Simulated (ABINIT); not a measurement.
**Short convergence ladders for Hf (P6_3/mmc, 2 atoms in the cell)**

```
Hf
1.0
    1.60298    -2.77643     0.00000
    1.60298     2.77643     0.00000
    0.00000     0.00000     5.07525
Hf
2
Direct
  0.33333   0.66667   0.25000
  0.66667   0.33333   0.75000
```

Base method: PBE, norm-conserving pseudopotentials (PseudoDojo nc-sr-05 PBE standard) (plane waves; ABINIT).

Base settings: pseudos = [Hf.upf]; ecut = 29 Ha; occopt = 3; tsmear = 0.1 eV; ngkpt = 6 6 3; nshiftk = 1; shiftk = 0 0 0; potentials = PseudoDojo nc-sr-05 PBE standard; nband = 17; kptopt = 1.

Core times come from one kind of shared machine, to one figure; runs under 30 s give none.

**Zone-centre phonons against the cutoff**

In this ladder: toldfe = default; prtwf = default; prtden = default; istwfk = *1; tolvrs1 = 1e-16; ndtset = 2; prtwf1 = 1; getwfk2 = 1; kptopt2 = 2.

The mesh stays at the base's, so the ladder's end is converged at best in this setting alone.

Frequencies are those of the unrelaxed cell, without the LO-TO term of polar crystals.

Only quantities that move along the ladder and can be compared are tabulated.

| ecut | highest zone-centre frequency (cm⁻¹) | core time / last (rough) |
|---|---|---|
| 14 Ha | 102.6 | 0.2 |
| 17 Ha | 99.6 | 0.1 |
| 20 Ha | 99.6 | 0.2 |
| 25 Ha | 98.6 | 0.3 |
| 29 Ha | 99.0 | 0.5 |
| 35 Ha | 99.1 | 0.4 |
| 44 Ha | 99.2 | 1 |

Coarsest ecut that holds the highest zone-centre frequency within 1 cm⁻¹ of the last step, with all finer ones: 17 Ha, at about 0.1 of the last step's time; the step before is off by 3.4 cm⁻¹.

**Zone-centre phonons against the SCF threshold**

In this ladder: toldfe = default; prtwf = default; prtden = default; istwfk = *1; ndtset = 2; prtwf1 = 1; getwfk2 = 1; kptopt2 = 2; nqpt2 = 1.

The mesh stays at the base's, so the ladder's end is converged at best in this setting alone.

Frequencies are those of the unrelaxed cell, without the LO-TO term of polar crystals.

Only quantities that move along the ladder and can be compared are tabulated.

```tsv
toldfe1	highest zone-centre frequency (cm⁻¹)	core time / last (rough)
3.7e-05 Ha	98.9	1
3.7e-07 Ha	101.2	0.9
3.7e-09 Ha	98.9	0.5
3.7e-11 Ha	100.8	0.5
3.7e-13 Ha	99.1	1
```

Coarsest toldfe1 that holds the highest zone-centre frequency within 1 cm⁻¹: not settled: the last two steps still differ by 1.7 cm⁻¹, over half the tolerance, so the ladder does not show it.

On the base run: the starting cell has typed, rounded lattice constants, without a prior relaxation at this level. Its lattice was rescaled by up to half a per cent. Without a gap this mesh is coarse (it stands for a supercell whose shortest vector is 15 Å).
